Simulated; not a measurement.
**ZnCu2SnS4: point defects**

Take a 16-atom supercell of ZnCu2SnS4 (space group I-4, No. 82; conventional cell a = 5.4683 Å, c = 10.9348 Å; the supercell is not this cell but one with edges of 7.73, 6.70 and 6.70 Å) at its relaxed geometry as the base.

One neutral defect a cell, atoms relaxed at fixed cell.

Computed with DFT with PBE, PAW potentials and a 420 eV plane-wave cutoff, spin-orbit coupling left out.

| case | pressure | energy gained by relaxation | largest displacement of a host atom from its site in the perfect cell | shift of the substituted atom off its lattice site |
|---|---|---|---|---|
| perfect supercell | 0.0 GPa | – | – | – |
| Pb on a S site, unshaken start | 2.0 GPa | 2.32 eV | 0.99 Å | 0.85 Å |
| Te on a S site, unshaken start | 3.5 GPa | 0.94 eV | 0.30 Å | 0.15 Å |
| Cu on a S site (antisite), unshaken start | 0.1 GPa | 0.56 eV | 0.49 Å | 0.65 Å |
| Li interstitial (started 2.37 Å from the nearest host atom) | [?] | – | [?] | – |

Task: Complete the table.

Result: 
- Li interstitial (started 2.37 Å from the nearest host atom), pressure: 2.7 GPa
- Li interstitial (started 2.37 Å from the nearest host atom), largest displacement of a host atom from its site in the perfect cell: 0.23 Å

In so small a cell the defect repeats every few ångströms: this is an ordered compound, not a dilute defect. A case with no gap was solved on a k-mesh chosen for an insulator, which is coarse for it. The S site has no point symmetry in this structure, so the defects on it relaxed free of symmetry constraints even from an unshaken start; the Li interstitial started slightly shaken. The final runs are not spin-polarised.
